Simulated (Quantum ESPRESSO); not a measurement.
A self-consistent single point of Ba (Im-3m, 1 atom in the cell) with Quantum ESPRESSO

Level of theory: LDA (PZ), GBRV 1.5 ultrasoft (LDA) pseudopotentials (plane waves; Quantum ESPRESSO).

This input was run:

```fortran
&control
    calculation = 'scf'
    outdir = './work'
    pseudo_dir = './'
    tprnfor = .true.
    tstress = .true.
/
&system
    ibrav = 0
    nat = 1
    ntyp = 1
    ecutwfc = 40
    ecutrho = 200
    occupations = 'smearing'
    smearing = 'fd'
    degauss = 0.0099958
/
&electrons
    conv_thr = 1.0d-8
    mixing_beta = 0.7
/
ATOMIC_SPECIES
Ba   137.3270  ba_lda_v1.uspp.F.UPF
CELL_PARAMETERS bohr
  -4.632695720     4.632695720     4.632695720
   4.632695720    -4.632695720     4.632695720
   4.632695720     4.632695720    -4.632695720
ATOMIC_POSITIONS crystal
Ba    0.000000000    0.000000000    0.000000000
K_POINTS automatic
13 13 13  0 0 0
```

Log, with long lists cut:

```
     Message from routine setup:
     using ibrav=0 with symmetry is DISCOURAGED, use correct ibrav instead
     G-vector sticks info
     --------------------
     sticks:   dense  smooth     PW     G-vecs:    dense   smooth      PW
     Sum         969     773    241                19069    13571    2347

     bravais-lattice index     =            0
     lattice parameter (alat)  =       8.0241  a.u.
     unit-cell volume          =     397.7052 (a.u.)^3
     number of atoms/cell      =            1
     number of atomic types    =            1
     number of electrons       =        10.00
     number of Kohn-Sham states=            9
     kinetic-energy cutoff     =      40.0000  Ry
     charge density cutoff     =     200.0000  Ry
     scf convergence threshold =      1.0E-08
     mixing beta               =       0.7000
     number of iterations used =            8  plain     mixing
     Exchange-correlation= SLA  PZ   NOGX NOGC
                           (   1   1   0   0   0   0   0)

     crystal axes: (cart. coord. in units of alat)
               a(1) = (  -0.577350   0.577350   0.577350 )
               a(2) = (   0.577350  -0.577350   0.577350 )
               a(3) = (   0.577350   0.577350  -0.577350 )

     reciprocal axes: (cart. coord. in units 2 pi/alat)
               b(1) = (  0.000000  0.866025  0.866025 )
               b(2) = (  0.866025  0.000000  0.866025 )
               b(3) = (  0.866025  0.866025  0.000000 )

     ./ba_lda_v1.uspp.F.UPF
     Pseudo is Ultrasoft + core correction, Zval = 10.0
     Using radial grid of  907 points,  7 beta functions with:
     Q(r) pseudized with  6 coefficients,  rinner =    1.700   1.700   1.700
                                                       1.700   1.700   1.700
                                                       1.700

     atomic species   valence    mass     pseudopotential
     Ba               10.00   137.32700     Ba( 1.00)

     48 Sym. Ops., with inversion, found

   Cartesian axes

     site n.     atom                  positions (alat units)
         1        Ba     tau(   1) = (   0.0000000   0.0000000   0.0000000  )

     number of k points=    84  Fermi-Dirac smearing, width (Ry)=  0.0100
                       cart. coord. in units 2pi/alat
        k(    1) = (   0.0000000   0.0000000   0.0000000), wk =   0.0009103
        k(    2) = (   0.0666173   0.0666173   0.0000000), wk =   0.0109240
        k(    3) = (   0.1332347   0.1332347   0.0000000), wk =   0.0109240
   [... 81 lines left out ...]

     Dense  grid:    19069 G-vectors     FFT dimensions: (  40,  40,  40)

     Smooth grid:    13571 G-vectors     FFT dimensions: (  36,  36,  36)

     Initial potential from superposition of free atoms

     starting charge       9.9873, renormalised to      10.0000

     negative rho (up, down):  9.964E-02 0.000E+00

     Self-consistent Calculation

     iteration #  1     ecut=    40.00 Ry     beta= 0.70
     Davidson diagonalization with overlap
     ethr =  1.00E-02,  avg # of iterations =  2.2

     Threshold (ethr) on eigenvalues was too large:
     Diagonalizing with lowered threshold

     Davidson diagonalization with overlap
     ethr =  8.68E-06,  avg # of iterations =  7.0

     negative rho (up, down):  9.435E-02 0.000E+00

     total energy              =     -70.35011506 Ry
     estimated scf accuracy    <       0.00091499 Ry

     iteration #  2     ecut=    40.00 Ry     beta= 0.70
     Davidson diagonalization with overlap
     ethr =  9.15E-06,  avg # of iterations =  1.0

     negative rho (up, down):  9.271E-02 0.000E+00

     total energy              =     -70.35016351 Ry
     estimated scf accuracy    <       0.00007354 Ry

     iteration #  3     ecut=    40.00 Ry     beta= 0.70
     Davidson diagonalization with overlap
     ethr =  7.35E-07,  avg # of iterations =  1.9

     negative rho (up, down):  9.258E-02 0.000E+00

     total energy              =     -70.35016850 Ry
     estimated scf accuracy    <       0.00000105 Ry

     iteration #  4     ecut=    40.00 Ry     beta= 0.70
     Davidson diagonalization with overlap
     ethr =  1.05E-08,  avg # of iterations =  3.3

     negative rho (up, down):  9.261E-02 0.000E+00

     total energy              =     -70.35016890 Ry
     estimated scf accuracy    <       0.00000010 Ry

     iteration #  5     ecut=    40.00 Ry     beta= 0.70
     Davidson diagonalization with overlap
     ethr =  1.04E-09,  avg # of iterations =  2.0

     negative rho (up, down):  9.260E-02 0.000E+00

     End of self-consistent calculation

          k = 0.0000 0.0000 0.0000 (  1721 PWs)   bands (ev):

   -22.6236  -7.4643  -7.4643  -7.4643   3.3791   8.0218   8.0218   8.0218
     9.5731

          k = 0.0666 0.0666 0.0000 (  1693 PWs)   bands (ev):

   -22.6203  -7.5003  -7.4752  -7.4645   3.5004   7.9183   7.9659   8.1381
     9.3667

   [... 82 blocks of this kind left out ...]

     the Fermi energy is     6.1964 ev

!    total energy              =     -70.35016891 Ry
     estimated scf accuracy    <          8.4E-09 Ry
     smearing contrib. (-TS)   =      -0.00630700 Ry
     internal energy E=F+TS    =     -70.34386191 Ry

     The total energy is F=E-TS. E is the sum of the following terms:
     one-electron contribution =     -11.62818944 Ry
     hartree contribution      =       8.17693609 Ry
     xc contribution           =     -27.61489993 Ry
     ewald contribution        =     -39.27770863 Ry

     convergence has been achieved in   5 iterations

     negative rho (up, down):  9.260E-02 0.000E+00

     Forces acting on atoms (cartesian axes, Ry/au):

     atom    1 type  1   force =     0.00000000    0.00000000    0.00000000

     Total force =     0.000000     Total SCF correction =     0.000000

     negative rho (up, down):  9.260E-02 0.000E+00
          total   stress  (Ry/bohr**3)                   (kbar)     P=       -8.32
  -0.00005656   0.00000000   0.00000000           -8.32        0.00        0.00
   0.00000000  -0.00005656   0.00000000            0.00       -8.32        0.00
   0.00000000   0.00000000  -0.00005656            0.00        0.00       -8.32

   JOB DONE.
```

The run converged in 5 iterations.

The starting cell has typed, rounded lattice constants, without a prior relaxation at this level. Its lattice was rescaled by a random factor within 2.5 % of one.
